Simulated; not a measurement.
A stack in vacuum: 3 layers of ZnO-ML, started at antiparallel, no shift (facing O atop Zn and Zn atop O, held by symmetry; ZnO-ML a predicted or substrate-bound sheet, here free).

Levels used, each named beside its values: PBE+D3(BJ) (plane waves to 420 eV, PAW); PBE+D3(BJ) with spin-orbit coupling (plane waves to 420 eV, PAW). Geometries and values that name no level are of the first. Values not marked SOC have no spin–orbit coupling; PBE gaps are too small against experiment. Its k-point mesh 12×12×1, Fermi–Dirac width 0.01 eV. A dipole correction is on.

Problem. Predict its spacing and gap.

Solution. The gap between facing atomic planes is 2.42, 2.42 Å and the step of the vacuum level across the stack (top less bottom) comes out as 0.00 eV. The PBE gap over the mesh and listed points off it comes out as 1.32 eV, direct and the valence and conduction edges under the vacuum level of the lower face comes out as 5.25 and 3.93 eV. The PBE+SOC gap at the same geometry comes out as 1.28 eV.
